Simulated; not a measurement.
## Response to strain in ZnS

Base system: ZnS in the zinc blende structure (space group F-43m, No. 216; a = 5.4435 Å). Axes: x, y, z lie along the cube axes.

Strains are applied to the cell and any free atomic positions relax; under biaxial strain the out-of-plane vector relaxes too.

The values are results of PBE (PAW, no spin-orbit coupling), earlier PAW set, not measurements.

Notes on the quantities. pressure: mean of the normal stresses, compression positive.

| change | pressure | volume per atom | band gap |
|---|---|---|---|
| base | 0.01 GPa | 20.16 Å³ | 2.01 eV |
| biaxial strain −3.61 %, plane normal [111], relaxed out of plane | ___ | 19.16 Å³ | 2.02 eV |
| biaxial strain +1.15 %, plane normal [111], relaxed out of plane | -1.08 GPa | ___ | 1.88 eV |
| isotropic strain +0.73 % | -1.44 GPa | 20.61 Å³ | ___ |
| isotropic strain +2.41 % | -4.23 GPa | 21.66 Å³ | 1.71 eV |
| uniaxial strain ε_xx = −0.35 % | 0.25 GPa | 20.09 Å³ | 2.02 eV |
| tensor shear ε_xy = +0.99 % | 0.01 GPa | 20.16 Å³ | 1.96 eV |
| tensor shear ε_xy = +0.57 % | 0.01 GPa | 20.16 Å³ | 1.98 eV |
| tensor shear ε_xy = +1.80 % | 0.02 GPa | 20.16 Å³ | 1.90 eV |
| tensor shear ε_xy = −3.43 % | 0.07 GPa | 20.14 Å³ | 1.77 eV |

Problem. What belongs in the blanks?

Solution. 
- biaxial strain −3.61 %, plane normal [111], relaxed out of plane, pressure: 3.90 GPa
- biaxial strain +1.15 %, plane normal [111], relaxed out of plane, volume per atom: 20.49 Å³
- isotropic strain +0.73 %, band gap: 1.92 eV

Whether these cells are dynamically stable was not tested.
